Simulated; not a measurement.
A structure of (AlN)9/(GaN)5 wurtzite (0001) superlattice on AlN off equilibrium:

```xyz
28
Lattice="3.1302 0.0000 0.0000 -1.5651 2.7108 0.0000 0.0000 0.0000 35.9352" Properties=species:S:1:pos:R:3 pbc="T T T"
Al     0.0000     1.8072     0.0000
N      0.0000     1.8072     1.8869
Al     1.5651     0.9036     2.5092
N      1.5651     0.9036     4.3962
Al     0.0000     1.8072     5.0184
N      0.0000     1.8072     6.9054
Al     1.5651     0.9036     7.5277
N      1.5651     0.9036     9.4146
Al     0.0000     1.8072    10.0369
N      0.0000     1.8072    11.9238
Al     1.5651     0.9036    12.5461
N      1.5651     0.9036    14.4331
Al     0.0000     1.8072    15.0553
N      0.0000     1.8072    16.9423
Al     1.5651     0.9036    17.5646
N      1.5651     0.9036    19.4515
Al     0.0000     1.8072    20.0738
N      0.0000     1.8072    21.9607
Ga     1.5651     0.9036    22.6230
N      1.5651     0.9036    24.6312
Ga     0.0000     1.8072    25.2934
N      0.0000     1.8072    27.3016
Ga     1.5651     0.9036    27.9639
N      1.5651     0.9036    29.9720
Ga     0.0000     1.8072    30.6343
N      0.0000     1.8072    32.6425
Ga     1.5651     0.9036    33.3047
N      1.5651     0.9036    35.3129
```

The numbers are results of PBE (plane waves to 420 eV, PAW), not measurements. Scalar-relativistic, without spin–orbit coupling. Its k-point mesh 9×9×1, Fermi–Dirac width 0.01 eV.

Problem. What forces act on the atoms (eV/Å, in the order given), and what is the pressure?

Solution. 
| atom | Fx | Fy | Fz |
|---|---|---|---|
| Al1 | 0.000 | 0.000 | -0.652 |
| N2 | 0.000 | 0.000 | 0.446 |
| Al3 | 0.000 | 0.000 | -0.431 |
| N4 | 0.000 | 0.000 | 0.430 |
| Al5 | 0.000 | 0.000 | -0.429 |
| N6 | 0.000 | 0.000 | 0.428 |
| Al7 | 0.000 | 0.000 | -0.428 |
| N8 | 0.000 | 0.000 | 0.428 |
| Al9 | 0.000 | 0.000 | -0.428 |
| N10 | 0.000 | 0.000 | 0.428 |
| Al11 | 0.000 | 0.000 | -0.428 |
| N12 | 0.000 | 0.000 | 0.428 |
| Al13 | 0.000 | 0.000 | -0.428 |
| N14 | 0.000 | 0.000 | 0.427 |
| Al15 | 0.000 | 0.000 | -0.428 |
| N16 | 0.000 | 0.000 | 0.441 |
| Al17 | 0.000 | 0.000 | -0.501 |
| N18 | 0.000 | 0.000 | -0.081 |
| Ga19 | 0.000 | 0.000 | 0.763 |
| N20 | 0.000 | 0.000 | -0.536 |
| Ga21 | 0.000 | 0.000 | 0.526 |
| N22 | 0.000 | 0.000 | -0.524 |
| Ga23 | 0.000 | 0.000 | 0.523 |
| N24 | 0.000 | 0.000 | -0.522 |
| Ga25 | 0.000 | 0.000 | 0.520 |
| N26 | 0.000 | 0.000 | -0.546 |
| Ga27 | 0.000 | 0.000 | 0.535 |
| N28 | 0.000 | 0.000 | 0.039 |

Pressure: 2.89 GPa.
